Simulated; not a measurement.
Take TlBiS2 (space group R-3m, No. 166; a = 4.157 Å, c = 22.334 Å (hexagonal axes)) as the base.

Calculations: unnamed code, PBE, PAW, cutoff 420 eV, spin-orbit coupling left out.

One change was made to it. Results:

```
quantity                 base     after
-------------------  --------  --------
band gap              0.50 eV      zero
lattice parameter a  415.7 pm  375.9 pm
c/a ratio               5.372     5.423
```

Q: Which change produced these results?
(A) pressure −2 GPa
(B) pressure 22.5 GPa
(C) pressure 9 GPa
(D) pressure 2.1 GPa

A: B, pressure 22.5 GPa. For comparison, the lattice parameter a in the other runs: pressure 2.1 GPa gives 410.1 pm; pressure −2 GPa gives 422.5 pm; pressure 9 GPa gives 397.2 pm.

The mesh was chosen for an insulator and is coarse for the gapless case. With Bi and Tl present, leaving out spin-orbit coupling can change the band edges. Load acts through the strain it causes; cell and atoms are relaxed under it. No phonon test of stability was made. No other phases were tried under pressure. All final runs are without spin polarisation. Gaps under 0.05 eV, about the width of the smearing, are given as zero. The zero or small gap of TlBiS2 under pressure 22.5 GPa and TlBiS2 under pressure 9 GPa can change with the level of theory.
